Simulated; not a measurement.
ZnO under load (space group P6_3mc), the program with PBEsol with spin-orbit coupling, rigid bands. Condition of this run: hydrostatic pressure -2 GPa (the target of the relaxation). Band gap 0.66 eV, N_c = 1.34e18 cm⁻³ and N_v = 8.10e19 cm⁻³ at 300 K, conductivity masses along z (a = (3.25, 0.00, 0.00) Å; b = (-1.62, 2.81, 0.00) Å; c = (0.00, 0.00, 5.24) Å) of 0.150 mₑ (electrons) and 2.81 mₑ (holes). Take k_BT = 0.02585 eV.

Q: Find the intrinsic carrier density and the intrinsic Fermi level.

A: n_i = √(N_c N_v) exp(−E_g/2k_BT) = 1.04e19 × exp(−0.66/(2 × 0.02585)) = 3.0e13 cm⁻³. The level lies (k_BT/2) ln(N_v/N_c) = 53 meV from mid-gap (positive towards the conduction band). Each 0.1 eV added to the gap lowers n_i by a factor of 6.9.

Q: What thermal injection velocity √(2k_BT/πm) limits a ballistic channel along the direction named?

A: 1.39e7 cm/s for electrons and 3.21e6 cm/s for holes, a ratio of √(m_h/m_e) = 4.33, for dilute carriers.

Q: What built-in voltage has an abrupt junction with N_A = 1e16 and N_D = 1e17 cm⁻³, all dopants ionised?

A: V_bi = E_g/e − (k_BT/e) ln(N_c N_v/(N_A N_D)) = 0.66 − 0.02585 × 11.59 = 0.36 V, for the computed gap.

PBEsol puts the gap of ZnO far below the measured one, so real ZnO has an intrinsic density many orders of magnitude lower and a much higher built-in voltage than found here. Rigid bands with the computed gap; masses take one relaxation time for all states.
